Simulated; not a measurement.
## MnPt3: response to strain

The reference is MnPt$_{3}$ in the Cu3Au type structure (space group Pm-3m, No. 221; a = 3.8735 Å; ferromagnetic; relaxed with 0.1 eV smearing). Axes: x, y, z lie along the cube axes.

Strains are applied to the cell and any free atomic positions relax.

Calculations: PBEsol, no spin-orbit coupling.

Notes on the quantities. energy relative to the base: free energy F.

| case | energy relative to the base | pressure | shortest interatomic distance | largest site moment |
|---|---|---|---|---|
| base | 0 meV/atom | 0.0 GPa | 273.9 pm | 3.68 μB |
| isotropic strain −2.22 % | +55 meV/atom | 20.0 GPa | 267.8 pm | 3.53 μB |
| isotropic strain +3.39 % | +101 meV/atom | -19.0 GPa | 283.2 pm | 3.89 μB |
| uniaxial strain ε_xx = −4.72 % | +39 meV/atom | [?] | 267.5 pm | 3.56 μB |
| uniaxial strain ε_yy = +3.12 % | +14 meV/atom | [?] | 273.9 pm | 3.74 μB |
| uniaxial strain ε_zz = +1.03 % | +1.6 meV/atom | -2.5 GPa | 273.9 pm | 3.70 μB |
| tensor shear ε_xz = +1.33 % | +4.2 meV/atom | 0.2 GPa | 270.3 pm | 3.67 μB |

**Question.** What belongs in the blanks?

**Answer.** 
- uniaxial strain ε_xx = −4.72 %, pressure: 13.9 GPa
- uniaxial strain ε_yy = +3.12 %, pressure: -6.9 GPa

The magnetic state is the one reached from the starting moments; the real material's order can differ, and small cells can't hold many antiferromagnetic ones. No phonon test of stability was made.
